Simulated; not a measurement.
Starting geometry of a relaxation of a model of amorphous In$_{9}$Ga$_{9}$Zn$_{9}$O$_{38}$Ti, as a machine-learned potential (CHGNet) left it. It is a model cell: composition and starting density were chosen by hand, and all elements were melted together.

```yaml
crystal:
  lattice:
    - [9.41138, 0.00000, 0.00000]
    - [0.00000, 9.41138, 0.00000]
    - [0.00000, 0.00000, 9.41138]
  atoms:
    - { symbol: In, position: [0.36988, 0.75841, 0.90773] }
    - { symbol: In, position: [0.21188, 0.09487, 0.08312] }
    - { symbol: In, position: [0.84846, 0.23887, 0.89382] }
    - { symbol: In, position: [0.69332, 0.73014, 0.04919] }
    - { symbol: In, position: [0.20017, 0.36371, 0.68873] }
    - { symbol: In, position: [0.20008, 0.96819, 0.69295] }
    - { symbol: In, position: [0.08427, 0.52877, 0.33741] }
    - { symbol: In, position: [0.47565, 0.36195, 0.96278] }
    - { symbol: In, position: [0.76007, 0.73742, 0.39216] }
    - { symbol: Ga, position: [0.79087, 0.91659, 0.72275] }
    - { symbol: Ga, position: [0.84929, 0.38747, 0.57426] }
    - { symbol: Ga, position: [0.68942, 0.38689, 0.19818] }
    - { symbol: Ga, position: [0.11139, 0.50924, 0.97949] }
    - { symbol: Ga, position: [0.53561, 0.31011, 0.62977] }
    - { symbol: Ga, position: [0.33318, 0.64024, 0.52892] }
    - { symbol: Ga, position: [0.14031, 0.86349, 0.34787] }
    - { symbol: Ga, position: [0.51959, 0.04826, 0.87714] }
    - { symbol: Ga, position: [0.04425, 0.78788, 0.93555] }
    - { symbol: Zn, position: [0.86947, 0.99544, 0.17188] }
    - { symbol: Zn, position: [0.48570, 0.97566, 0.20412] }
    - { symbol: Zn, position: [0.97229, 0.27364, 0.20631] }
    - { symbol: Zn, position: [0.38489, 0.26249, 0.34967] }
    - { symbol: Zn, position: [0.99074, 0.66611, 0.64502] }
    - { symbol: Zn, position: [0.70516, 0.10002, 0.41224] }
    - { symbol: Zn, position: [0.41741, 0.57844, 0.19693] }
    - { symbol: Zn, position: [0.48756, 0.91944, 0.52926] }
    - { symbol: Zn, position: [0.08514, 0.16888, 0.42845] }
    - { symbol: O, position: [0.99293, 0.72635, 0.38137] }
    - { symbol: O, position: [0.72625, 0.92527, 0.53732] }
    - { symbol: O, position: [0.38658, 0.38931, 0.52872] }
    - { symbol: O, position: [0.40539, 0.63367, 0.72191] }
    - { symbol: O, position: [0.27229, 0.92418, 0.21537] }
    - { symbol: O, position: [0.48922, 0.08058, 0.39275] }
    - { symbol: O, position: [0.72612, 0.58149, 0.22825] }
    - { symbol: O, position: [0.95950, 0.33439, 0.73102] }
    - { symbol: O, position: [0.19423, 0.24462, 0.25968] }
    - { symbol: O, position: [0.72068, 0.06306, 0.83374] }
    - { symbol: O, position: [0.99937, 0.00745, 0.34119] }
    - { symbol: O, position: [0.20142, 0.67766, 0.03287] }
    - { symbol: O, position: [0.45676, 0.21983, 0.78216] }
    - { symbol: O, position: [0.25614, 0.84011, 0.51623] }
    - { symbol: O, position: [0.69929, 0.75365, 0.80345] }
    - { symbol: O, position: [0.18251, 0.16164, 0.60432] }
    - { symbol: O, position: [0.70237, 0.35857, 0.00145] }
    - { symbol: O, position: [0.50045, 0.59584, 0.01253] }
    - { symbol: O, position: [0.97410, 0.35311, 0.42488] }
    - { symbol: O, position: [0.77272, 0.21144, 0.24848] }
    - { symbol: O, position: [0.19087, 0.93103, 0.91233] }
    - { symbol: O, position: [0.00269, 0.61115, 0.84947] }
    - { symbol: O, position: [0.52541, 0.88494, 0.00850] }
    - { symbol: O, position: [0.42756, 0.93332, 0.73542] }
    - { symbol: O, position: [0.98755, 0.13813, 0.04081] }
    - { symbol: O, position: [0.69053, 0.89046, 0.23948] }
    - { symbol: O, position: [0.98475, 0.86953, 0.72244] }
    - { symbol: O, position: [0.00570, 0.46375, 0.13626] }
    - { symbol: O, position: [0.48993, 0.38052, 0.20924] }
    - { symbol: O, position: [0.70441, 0.25787, 0.55022] }
    - { symbol: O, position: [0.53921, 0.70170, 0.49788] }
    - { symbol: O, position: [0.28617, 0.62318, 0.33302] }
    - { symbol: O, position: [0.24444, 0.38385, 0.90825] }
    - { symbol: O, position: [0.43158, 0.14035, 0.04164] }
    - { symbol: O, position: [0.15116, 0.55138, 0.57474] }
    - { symbol: O, position: [0.80144, 0.58558, 0.56965] }
    - { symbol: O, position: [0.62211, 0.45198, 0.74269] }
    - { symbol: O, position: [0.89165, 0.83473, 0.04171] }
    - { symbol: Ti, position: [0.60774, 0.63083, 0.68252] }
```

These are PBE, scalar-relativistic without spin-orbit coupling (plane waves to 420 eV, PAW) values and carry that method's errors. Sampling: the zone centre alone; Fermi-Dirac width 0.02 eV; no spin polarisation. The cell may change its shape at fixed volume.

Neighbours within In-In 3.12 Å, In-Ga 2.90 Å, In-Zn 2.90 Å, In-O 2.88 Å, In-Ti 3.12 Å, Ga-Ga 2.68 Å, Ga-Zn 2.68 Å, Ga-O 2.26 Å, Ga-Ti 2.90 Å, Zn-Zn 2.68 Å, Zn-O 2.52 Å, Zn-Ti 2.90 Å, O-O 1.58 Å, O-Ti 2.49 Å, Ti-Ti 3.12 Å count as bonded. Two cations that share two anions don't count as bonded, nor two that share one unless they lie closer than In-In 3.04 Å, In-Ga 2.82 Å, In-Zn 2.82 Å, In-Ti 3.04 Å, Ga-Ga 2.61 Å, Ga-Zn 2.61 Å, Ga-Ti 2.82 Å, Zn-Zn 2.61 Å, Zn-Ti 2.82 Å, Ti-Ti 3.04 Å.

Q: What does the relaxation do?

A: The energy falls by 9 meV/atom in 13 steps, and the largest force component goes from 0.28 to 0.014 eV/Å. The calculation finished and met its thresholds. Stress components of up to 3.3 GPa stay. Mean coordination at one set of cut-offs (metal atoms count anions alone where O, N, F or Cl are present): In 5.44 to 5.56, Ga 4.33 to 4.33, Zn 4.33 to 4.44, O 3.47 to 3.53, Ti 5.00 to 5.00.

Q: Which 12 atoms move most, and how (Å, apart from the cell's own change and a common shift)?

A: 
```json
[
 {"atom": "Zn25", "dx": "0.45", "dy": "-0.02", "dz": "0.27"},
 {"atom": "O49", "dx": "-0.33", "dy": "0.03", "dz": "0.27"},
 {"atom": "O43", "dx": "-0.38", "dy": "-0.05", "dz": "0.14"},
 {"atom": "Zn23", "dx": "-0.09", "dy": "-0.19", "dz": "0.30"},
 {"atom": "O28", "dx": "0.03", "dy": "-0.03", "dz": "-0.30"},
 {"atom": "O30", "dx": "-0.12", "dy": "-0.26", "dz": "-0.03"},
 {"atom": "O34", "dx": "-0.22", "dy": "-0.07", "dz": "0.07"},
 {"atom": "O65", "dx": "-0.08", "dy": "0.20", "dz": "-0.09"},
 {"atom": "Ga15", "dx": "-0.08", "dy": "0.19", "dz": "0.06"},
 {"atom": "O35", "dx": "-0.04", "dy": "0.21", "dz": "0.04"},
 {"atom": "O36", "dx": "0.03", "dy": "-0.19", "dz": "-0.03"},
 {"atom": "O59", "dx": "0.17", "dy": "-0.03", "dz": "0.08"}
]
```
